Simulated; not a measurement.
# Alloy series in Mo

Start from Mo in the bcc (W type) structure (space group Im-3m, No. 229; a = 3.161 Å).

The other end (x = 1) is Cr in the bcc (W type) structure (space group Im-3m, No. 229; non-magnetic): 11.55 Å³/atom, gap zero.

Cr replaces a fraction x of Mo; each row is one arrangement (x, atoms in the cell, starting space group or random), fully relaxed.

Level of theory: PBE, PAW, 420 eV (no SOC).

Notes on the quantities. mixing energy: to 0.01 eV only: unlike meshes or grids.

```tsv
change	mixing energy	shortest interatomic distance
base	–	2.737 Å
x(Cr) = 0.25, 4 atoms, R-3m	+0.07 eV/atom	2.679 Å
x(Cr) = 0.333, 3 atoms, P-3m1	+0.08 eV/atom	2.655 Å
x(Cr) = 0.5, 4 atoms, Fd-3m	+0.08 eV/atom	2.616 Å
x(Cr) = 0.75, 4 atoms, Immm	+0.07 eV/atom	2.523 Å
```

Each cell is one ordered arrangement of few atoms, which overstates ordering effects compared with a random alloy. No phonon test of stability was made. Starting moments died away, wholly or in part, for x(Cr) = 0.25, 4 atoms, R-3m, Mo → Cr, x(Cr) = 0.333, 3 atoms, P-3m1 and x(Cr) = 0.5, 4 atoms, Fd-3m and more; another magnetic solution may exist. All final runs are without spin polarisation. Real Cr is antiferromagnetic at low temperature and ambient pressure, an order that this cell doesn't hold.
